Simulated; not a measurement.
Levels about the gap of amorphous Si$_{20}$O$_{32}$C$_{6}$H$_{16}$ (74 atoms in a cell of 1070 Å³, 1.80 g/cm³; zone centre alone, so wide bands show as single levels with stretches between that a denser mesh fills), at the geometry that PBE relaxed, where it gives 0.0 GPa on a denser mesh. The participation number counts the atoms over which a state spreads; weights are charges in smoothed Voronoi cells. The levels come from a single point, so bond lengths are those of that geometry. Method of the levels: PBE, scalar-relativistic without spin-orbit coupling. Sampling: the zone centre alone; Fermi-Dirac width 0.02 eV; no spin polarisation. At PBE the levels at the filled edge of the gap are localised (band-tail or defect states), and the nearest spread-out levels lie 3.9 eV apart at the zone centre.

The cell was made by melting and quenching with the CHGNet potential and then relaxed with DFT. O atoms were pushed apart under 1.9 Å during the dynamics, to hinder bonds among them. The hot cell started wider than the set density and was brought back towards it in steps. It is the lowest in DFT energy of 2 quenches. It is a model cell: composition and starting density were chosen by hand, and all elements were melted together. No dispersion term was used. Its density started from a set value of 1.80 and ended at 1.80 g/cm³. The simulated quench (nominally 340 K/ps over its main leg) is rapid and tends to freeze in more defects than a deposited or slowly cooled glass has. One small periodic cell is one sample of the glass; other quenches scatter about these values. The volume was free in the relaxation, at fixed shape. Stress components on the final sampling reach 1.6 GPa.

```
E - E(highest filled), eV  filling  participation number        largest on  weight O  weight Si  weight C  weight H
-------------------------  -------  --------------------  ----------------  --------  ---------  --------  --------
-2.74                       filled                   7.5   O, 2 neighbours      0.73       0.12      0.10      0.06
-2.24                       filled                   4.7   O, 1 neighbours      0.74       0.12      0.09      0.05
-1.96                       filled                   2.3   O, 1 neighbours      0.76       0.08      0.06      0.10
-1.75                       filled                   4.9   C, 3 neighbours      0.36       0.21      0.41      0.02
-1.47                       filled                   6.7   O, 1 neighbours      0.55       0.27      0.13      0.05
-1.29                       filled                   3.3  Si, 2 neighbours      0.19       0.53      0.01      0.28
0.00                        filled                   2.6  Si, 3 neighbours      0.30       0.64      0.01      0.05
1.01                         empty                  11.4   H, 2 neighbours      0.25       0.42      0.12      0.21
1.74                         empty                  23.1  Si, 3 neighbours      0.32       0.42      0.09      0.17
1.88                         empty                  22.5  Si, 2 neighbours      0.28       0.44      0.10      0.18
1.95                         empty                  23.7  Si, 2 neighbours      0.36       0.39      0.12      0.13
2.10                         empty                  23.0  Si, 2 neighbours      0.36       0.38      0.08      0.18
2.17                         empty                  11.7  Si, 3 neighbours      0.30       0.41      0.14      0.15
2.47                         empty                  34.3  Si, 2 neighbours      0.31       0.35      0.08      0.27
```

Most localised among these is the filled level at -1.96 eV, on a O atom, which has 1 neighbours (Si 1.57 Å).
